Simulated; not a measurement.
## fcc Pt (1 1 1) on zinc-blende BN (1 1 0) (film strained to the substrate, started from cuts of the bulks and a machine-learned relaxation; slabs B48N48 and Pt20, which can lie off the formulas)

A periodic stack without vacuum, fcc Pt (1 1 1) on zinc-blende BN (1 1 0) (film strained to the substrate, started from cuts of the bulks and a machine-learned relaxation; slabs B48N48 and Pt20, which can lie off the formulas): substrate slab B48N48, film Pt20, surface cells [[0, -2], [2, -1]] and [[1, -2], [3, -1]], film strained by +3.3 and +5.4 %, outermost planes BN/BN and Pt/Pt as cut, which need not be the usual terminations and can put a slab off its formula.

The start was prepared with a machine-learned potential, and the result is one local minimum, with the in-plane cell held and forces under 0.04 eV/Å; the film can end far from its bulk form.

Computed with PBE (plane waves to 420 eV, PAW). No spin–orbit coupling; the runs are not spin-polarised; PBE gaps are too small against experiment. Its k-point mesh 6×4×1, Fermi–Dirac width 0.05 eV.

```
Property                                                                                   Value
-------------------------------------------------------------------------------  ---------------
interface area                                                                           37.2 Å²
period                                                                                   24.58 Å
heights between the nearest atoms of the two slabs at the two interfaces         1.70 and 1.71 Å
B–Pt contacts across the interfaces within 1.22 times the sum of covalent radii  13, mean 2.46 Å
N–Pt contacts across the interfaces within 1.22 times the sum of covalent radii   8, mean 2.15 Å
hole barrier (PBE)                                                                       1.72 eV
electron barrier (PBE)                                                                   2.74 eV
```

```
CELL_PARAMETERS angstrom
      5.12559     0.00000     0.08511
      2.56271     7.24967     0.04747
      3.40950     1.52718    24.63958
ATOMIC_POSITIONS crystal
  B  0.35736 0.97715 0.08996
  B  0.85877 0.97775 0.08798
  B  0.60942 0.47626 0.08791
  B  0.10577 0.47804 0.08759
  B  0.03161 0.23265 0.03745
  B  0.52153 0.22339 0.04210
  B  0.26281 0.73066 0.04098
  B  0.75499 0.73472 0.03973
  B  0.78991 0.95700 0.19311
  B  0.28950 0.95699 0.19353
  B  0.03974 0.45705 0.19312
  B  0.54002 0.45710 0.19312
  B  0.44769 0.21741 0.14141
  B  0.94863 0.21830 0.14087
  B  0.69904 0.71719 0.14124
  B  0.19815 0.71713 0.14125
  B  0.22306 0.93473 0.29764
  B  0.72314 0.93470 0.29752
  B  0.47313 0.43476 0.29754
  B  0.97311 0.43473 0.29752
  B  0.88144 0.19592 0.24533
  B  0.38152 0.19580 0.24541
  B  0.13143 0.69576 0.24540
  B  0.63153 0.69580 0.24543
  B  0.65645 0.91239 0.40180
  B  0.15646 0.91242 0.40189
  B  0.90641 0.41246 0.40184
  B  0.40645 0.41238 0.40192
  B  0.31476 0.17361 0.34973
  B  0.81477 0.17362 0.34966
  B  0.56478 0.67353 0.34974
  B  0.06479 0.67360 0.34966
  B  0.09005 0.88941 0.50614
  B  0.59043 0.88971 0.50587
  B  0.34027 0.38969 0.50635
  B  0.83920 0.38984 0.50603
  B  0.74810 0.15140 0.45392
  B  0.24784 0.15141 0.45416
  B  0.99826 0.65128 0.45386
  B  0.49810 0.65118 0.45414
  B  0.53128 0.86182 0.60602
  B  0.01754 0.85844 0.60772
  B  0.78510 0.36513 0.60938
  B  0.28677 0.35881 0.60922
  B  0.18141 0.12697 0.55923
  B  0.68360 0.12938 0.55814
  B  0.43099 0.62656 0.55947
  B  0.93171 0.62572 0.55814
  N  0.82625 0.12581 0.03884
  N  0.33515 0.11027 0.03934
  N  0.06029 0.62838 0.04041
  N  0.56900 0.61661 0.03854
  N  0.92220 0.35536 0.08790
  N  0.41711 0.35603 0.08776
  N  0.16789 0.85718 0.08890
  N  0.66586 0.85649 0.08921
  N  0.25978 0.09346 0.14173
  N  0.76044 0.09374 0.14078
  N  0.51130 0.59229 0.14093
  N  0.01105 0.59276 0.14105
  N  0.35238 0.33223 0.19309
  N  0.85222 0.33224 0.19305
  N  0.60233 0.83198 0.19326
  N  0.10232 0.83197 0.19321
  N  0.69401 0.07092 0.24529
  N  0.19385 0.07086 0.24554
  N  0.94402 0.57081 0.24536
  N  0.44396 0.57090 0.24536
  N  0.78562 0.30977 0.29746
  N  0.28567 0.30978 0.29750
  N  0.03563 0.80975 0.29750
  N  0.53562 0.80973 0.29756
  N  0.12726 0.04864 0.34973
  N  0.62726 0.04863 0.34964
  N  0.37727 0.54859 0.34971
  N  0.87731 0.54858 0.34966
  N  0.21890 0.28748 0.40188
  N  0.71900 0.28744 0.40175
  N  0.46887 0.78745 0.40189
  N  0.96904 0.78750 0.40172
  N  0.56056 0.02638 0.45396
  N  0.06054 0.02635 0.45409
  N  0.81058 0.52644 0.45393
  N  0.31047 0.52634 0.45414
  N  0.65233 0.26568 0.50579
  N  0.15169 0.26515 0.50635
  N  0.90303 0.76457 0.50579
  N  0.40218 0.76522 0.50637
  N  0.98969 0.00526 0.55874
  N  0.49407 0.00753 0.55826
  N  0.24510 0.50453 0.55928
  N  0.74206 0.50468 0.55833
  N  0.08948 0.24856 0.60831
  N  0.59524 0.24289 0.60917
  N  0.32473 0.75992 0.60717
  N  0.82898 0.73986 0.60844
  Pt 0.30539 0.42376 0.69186
  Pt 0.76554 0.54987 0.67862
  Pt 0.23145 0.79176 0.69077
  Pt 0.62294 0.03677 0.67916
  Pt 0.04066 0.16628 0.69150
  Pt 0.90230 0.97850 0.78051
  Pt 0.28329 0.17802 0.78172
  Pt 0.66328 0.38002 0.77369
  Pt 0.05562 0.59617 0.78292
  Pt 0.51641 0.79537 0.77365
  Pt 0.37041 0.56350 0.86411
  Pt 0.76895 0.77410 0.87470
  Pt 0.19034 0.95212 0.86938
  Pt 0.55445 0.16809 0.86818
  Pt 0.93393 0.36506 0.86447
  Pt 0.85089 0.13864 0.95427
  Pt 0.17883 0.35794 0.95713
  Pt 0.63347 0.52500 0.95703
  Pt 0.10142 0.75071 0.95920
  Pt 0.49972 0.94111 0.96795
```
